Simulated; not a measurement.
Input and output of a self-consistent single point for KI (Fm-3m, 2 atoms in the cell) (unnamed code).

Computed with HSE06, PAW files made with PBE (plane waves; the unnamed code).

```xyz
2
Lattice="0.0000 3.4773 3.4773 3.4773 0.0000 3.4773 3.4773 3.4773 0.0000" Properties=species:S:1:pos:R:3 pbc="T T T"
K      0.0000     0.0000     0.0000
I      3.4773     3.4773     3.4773
```

Reference input (self-consistent single point, DFT, PBE0, plane waves, PAW files made with PBE): basis.ecutwfc = 420 eV; kpoints.mp_grid.grid = 4 4 4; hamiltonian.xc = pbe0; hamiltonian.pseudopotentials = {kind: paw} (the program's default PAW files); scf.occupations.method = fixed. This run's input differs from it in these lines:

Unnamed-code input:
```diff
@@ -14,3 +14,3 @@
 hamiltonian:
-  xc: pbe0
+  xc: hse06
   pseudopotentials: { paw: { folder: ./paw }, kind: paw }
```

Log, with long lists cut:

```
   [... inner SCF lines left out ...]
SCF 1 stopped early in 4 iterations: F = -9053.771635 eV  dr2 = 9.08e-4
Functional: x = pbe(κ = 0.804, μ = 0.2195149727645171) + 0.25 (exact − pbe) at short range (hse, ω = 0.20786987370883472 Å⁻¹), c = pbe(β = 0.06672455060314922); HSE06 as pw.x's `hse` composes it (authors' and Libxc's form: `xc: wpbeh`)
Exchange kernel: α = 0.2500, screened, ω = 0.2079 Å⁻¹, Wigner–Seitz truncation, v(0) = 1043.4950 eV·Å³, q-mesh 4×4×4, nearest image of the exchange supercell L = 19.67 Å, pair-density grid 18×18×18, without the augmentation charges, whose exchange [...]
SCF 2 stopped early in 5 iterations: F = -9059.510302 eV  dr2 = 2.44e-7
hybrid outer 1: dexx = +2.608e-3 eV, tail = 4.26e-6 eV
Exchange kernel: α = 0.2500, screened, ω = 0.2079 Å⁻¹, Wigner–Seitz truncation, v(0) = 1043.4950 eV·Å³, q-mesh 4×4×4, nearest image of the exchange supercell L = 19.67 Å, pair-density grid 18×18×18, without the augmentation charges, whose exchange [...]
SCF 3 converged in 3 iterations: F = -9059.510311 eV  dr2 = 3.86e-9
hybrid outer 2: dexx = +5.234e-8 eV, tail = 1.11e-8 eV, Δε = 1.24e-3 eV (about 7.22e-5 eV left of the loop's levels)
the search or the solves at the SCF's close seem to have found levels that the self-consistency loop had missed (the run counts 1) …
hybrid SCF converged: 2 outer / 8 inner (+4 warm-up), last move |dexx| = 5.23e-8 eV, tail = 1.11e-8 eV
Stability not checked (fock_operator)
Free energy (F): -9059.510311 eV
Frozen-core exchange: fock
Internal energy: -9059.510311 eV  (E = F + TS)
E sigma→0 (E₀):  -9059.510311 eV
Fermi energy:    1.973811 eV
--- Forces (eV/Å), atoms counted from 1 ---
  atom   1  K     -0.00000000     0.00000000     0.00000000
  atom   2  I      0.00000000    -0.00000000     0.00000000
--- Stress (GPa, compression-positive) ---
        1.097545      -0.000000      -0.000000
       -0.000000       1.097545      -0.000000
        0.000000      -0.000000       1.097545
  P = ⅓ Tr σ = 1.0975 GPa (10.975 kbar)
  The stress holds the Pulay correction. Without it, at fixed plane waves, as pw.x and ABINIT print it: P = 1.0864 GPa
```

The run converged, with 12 iterations in all over 3 SCF loops. Against the reference run the pressure hardly changes (1.07 to 1.10 GPa) and the gap on the mesh goes from 5.778 to 5.091 eV.

The starting cell comes from a database of computed structures (which also holds hypothetical and non-ambient phases and stackings), without a prior relaxation at this level. Its lattice was rescaled by a random factor within 2.5 % of one. Spin-orbit coupling is off. The unnamed code's pressure includes its estimate of the finite-basis (Pulay) stress.
